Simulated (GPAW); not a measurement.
A self-consistent single point of CsBS2 (Immm, 8 atoms in the cell) with GPAW

Computed with PBEsol, GPAW PAW datasets PBEsol (made by gpaw-setup) (plane waves; GPAW).

Input as run:

```python
from ase import Atoms
from ase.units import GPa
from gpaw import GPAW, PW, FermiDirac

atoms = Atoms(['Cs', 'Cs', 'B', 'B', 'S', 'S', 'S', 'S'],
              cell=[[-2.305116, 3.128587, 9.022194],
                    [2.305116, -3.128587, 9.022194],
                    [2.305116, 3.128587, -9.022194]],
              scaled_positions=[[0.358930, 0.858930, 0.500000],
                                [0.641070, 0.141070, 0.500000],
                                [0.932480, 0.432480, 0.500000],
                                [0.067520, 0.567520, 0.500000],
                                [0.835340, 0.335340, 0.500000],
                                [0.164660, 0.664660, 0.500000],
                                [0.770090, 0.500000, 0.270090],
                                [0.229910, 0.500000, 0.729910]],
              pbc=True)

calc = GPAW(mode=PW(900),
            xc='PBEsol',
            kpts={'size': (4, 4, 4), 'gamma': True},
            occupations=FermiDirac(0.02),
            nbands=-4,
            convergence={'density': 1e-05, 'energy': 1e-05, 'bands': -2},
            symmetry={'symmorphic': False, 'tolerance': 0.0005},
            maxiter=150)

atoms.calc = calc

energy = atoms.get_potential_energy()
print('Energy (eV):', round(energy, 6))
forces = atoms.get_forces()
print('Forces (eV/Ang):')
print(forces.round(5))
stress = atoms.get_stress()
print('Stress (GPa, Voigt):', (stress / GPa).round(4))
```

Output (repeated stretches shortened):

```
Input parameters:
  convergence: {bands: -2,
                density: 1e-05,
                energy: 1e-05}
  kpts: {gamma: True,
         size: (4, 4, 4)}
  maxiter: 150
  mode: {ecut: 900.0000000000001,
         name: pw}
  nbands: -4
  occupations: {fixmagmom: False,
                name: fermi-dirac,
                width: 0.02}
  symmetry: {symmorphic: False,
             tolerance: 0.0005}
  xc: PBEsol

species:
  Cs:
    name: Caesium
    Z: 55.0
    valence: 9
    core: 46
    charge: 0.0
    file: Cs.PBEsol.gz

    # Using partial waves for Cs as LCAO basis

  B:
    name: Boron
    Z: 5.0
    valence: 3
    core: 2
    charge: 0.0
    file: B.PBEsol.gz

    # Using partial waves for B as LCAO basis

  S:
    name: Sulfur
    Z: 16.0
    valence: 6
    core: 10
    charge: 0.0
    file: S.PBEsol.gz

    # Using partial waves for S as LCAO basis

Reference energy: -468122.650915  # eV

Spin-paired calculation

Convergence criteria:
 Maximum [total energy] change in last 3 cyles: 1e-05 eV / valence electron
 Maximum integral of absolute [dens]ity change: 1e-05 electrons / valence electron
 Maximum integral of absolute [eigenst]ate change: 4e-08 eV^2 / valence electron
 Maximum number of scf [iter]ations: 150

Symmetries present (total): 8
Symmetries with fractional translations: 0
64 k-points: 4 x 4 x 4 Monkhorst-Pack grid + [1/8,1/8,1/8]
18 k-points in the irreducible part of the Brillouin zone
       k-points in crystal coordinates                weights
   0:     0.00000000    0.00000000    0.00000000          1/64
   1:     0.25000000   -0.25000000   -0.25000000          2/64
   2:     0.25000000   -0.25000000    0.00000000          4/64
   [... 7 lines left out ...]
          ...
  17:     0.50000000    0.50000000    0.50000000          1/64

Wave functions: Plane wave expansion
  Cutoff energy: 900.000 eV
  Number of coefficients (min, max): 15932, 15995
  Pulay-stress correction: 0.000000 eV/Ang^3 (de/decut=0.000000)

Occupation numbers: Fermi-Dirac:
  width: 0.0200  # eV

Eigensolver

Densities:
  Coarse grid: 70*70*70 grid
  Fine grid: 140*140*140 grid
  Total Charge: 0.000000

Density mixing:
  Method: separate
  Backend: pulay
  Linear mixing parameter: 0.05
  old densities: 5
  Damping of long wavelength oscillations: 50

Hamiltonian:
  XC and Coulomb potentials evaluated on a 140*140*140 grid
  External potential:
    NoExternalPotential

XC parameters: PBEsol with 2 nearest neighbor stencil

Number of atoms: 8
Number of atomic orbitals: 34
Number of bands in calculation: 28
Number of valence electrons: 48
Bands to converge: 26

Density initialized from atomic densities
  28 bands from LCAO basis set

Atomic positions and initial magnetic moments

Positions:
   0 Cs     2.305116    0.000000    6.476672    ( 0.0000,  0.0000,  0.0000)
   1 Cs     0.000000    3.128587    2.545522    ( 0.0000,  0.0000,  0.0000)
   2 B     -0.000000    3.128587    7.803837    ( 0.0000,  0.0000,  0.0000)
   3 B      2.305116    0.000000    1.218357    ( 0.0000,  0.0000,  0.0000)
   4 S      0.000000    3.128587    6.051005    ( 0.0000,  0.0000,  0.0000)
   5 S      2.305116   -0.000000    2.971189    ( 0.0000,  0.0000,  0.0000)
   6 S     -0.000000    1.690000    9.022194    ( 0.0000,  0.0000,  0.0000)
   7 S      2.305116    1.438587    0.000000    ( 0.0000,  0.0000,  0.0000)

Unit cell:
           periodic     x           y           z      points  spacing
  1. axis:    yes   -2.305116    3.128587    9.022194    70     0.0845
  2. axis:    yes    2.305116   -3.128587    9.022194    70     0.0638
  3. axis:    yes    2.305116    3.128587   -9.022194    70     0.0530

  Lengths:   9.823523   9.823523   9.823523
  Angles:  152.857699 142.858052  46.605456

Effective grid spacing dv^(1/3) = 0.0912

     iter     time        total  log10-change:
                         energy   eigst   dens
iter:   1 --:--:--   -41.684339   +0.24
iter:   2 --:--:--   -41.497165   -0.95  -1.07
iter:   3 --:--:--   -40.599452   -1.32  -1.10
iter:   4 --:--:--   -40.140816   -1.07  -1.22
iter:   5 --:--:--   -40.140082   -1.64  -1.45
iter:   6 --:--:--   -40.110666   -2.61  -1.73
iter:   7 --:--:--   -40.070194   -1.83  -1.83
iter:   8 --:--:--   -40.056270   -2.93  -1.99
iter:   9 --:--:--   -40.059713   -3.05  -2.43
iter:  10 --:--:--   -40.055050   -3.07  -2.34
iter:  11 --:--:--   -40.054939   -3.97  -2.76
iter:  12 --:--:--   -40.054795c  -4.23  -2.83
iter:  13 --:--:--   -40.054676c  -4.15  -2.88
iter:  14 --:--:--   -40.054706c  -4.72  -3.14
iter:  15 --:--:--   -40.054779c  -4.55  -3.20
iter:  16 --:--:--   -40.054749c  -4.93  -3.30
iter:  17 --:--:--   -40.054756c  -5.13  -3.39
   [... 6 lines left out ...]
iter:  24 --:--:--   -40.054744c  -6.31  -4.29
iter:  25 --:--:--   -40.054744c  -6.58  -4.34
iter:  26 --:--:--   -40.054744c  -6.87  -4.48
iter:  27 --:--:--   -40.054744c  -6.75  -4.57
iter:  28 --:--:--   -40.054744c  -7.08  -4.85
iter:  29 --:--:--   -40.054744c  -7.24  -5.13c
iter:  30 --:--:--   -40.054744c  -7.33  -5.21c
iter:  31 --:--:--   -40.054744c  -7.62c -5.27c

Converged after 31 iterations.

Dipole moment: (-0.000000, 0.000000, 0.000000) |e|*Ang

Energy contributions relative to reference atoms: (reference = -468122.650915)

Kinetic:        +33.316326
Potential:      -34.625580
External:        +0.000000
XC:             -39.107992
Entropy (-ST):   -0.000000
Local:           +0.362503
SIC:             +0.000000
--------------------------
Free energy:    -40.054744
Extrapolated:   -40.054744

Showing only first 2 kpts
 Kpt  Band  Eigenvalues  Occupancy
  0    22      1.71014    2.00000
  0    23      1.81540    2.00000
  0    24      4.80369    0.00000
  0    25      5.26718    0.00000

  1    22      1.59458    2.00000
  1    23      1.76655    2.00000
  1    24      4.77881    0.00000
  1    25      5.10475    0.00000

Fermi level: 2.44831

Gap: 2.631 eV
Transition (v -> c):
  (s=0, k=17, n=23, [0.50, 0.50, 0.50]) -> (s=0, k=7, n=24, [0.25, 0.25, 0.25])
Direct/indirect transitions are different
Direct gap: 2.781 eV
Transition at: (s=0, k=7, n=23, [0.25, 0.25, 0.25])
Energy (eV): -40.054744

Forces in eV/Ang:
  0 Cs    0.00000    0.00000    0.00332
  1 Cs    0.00000    0.00000   -0.00332
  2 B     0.00000    0.00000    0.06716
  3 B     0.00000    0.00000   -0.06716
  4 S     0.00000    0.00000    0.40511
  5 S     0.00000    0.00000   -0.40511
  6 S     0.00000    0.37889    0.00000
  7 S     0.00000   -0.37889    0.00000

Stress tensor:
     0.002407     0.000000    -0.000000
     0.000000     0.011424    -0.000000
    -0.000000    -0.000000     0.014649
Stress (GPa, Voigt): [ 0.3857  1.8303  2.3471 -0.     -0.      0.    ]
```

The run converged in 31 iterations. GPAW prints stress with tension positive.

At such cutoffs GPAW's stress carries a finite-basis (Pulay) error, which enters relaxed cells too; its log prints stress with tension positive.

The starting cell comes from a database of computed structures (which also holds hypothetical and non-ambient phases and stackings), without a prior relaxation at this level. Its lattice was rescaled by a random factor within 2.5 % of one.

Cost on one core of a shared machine: roughly 10 min.
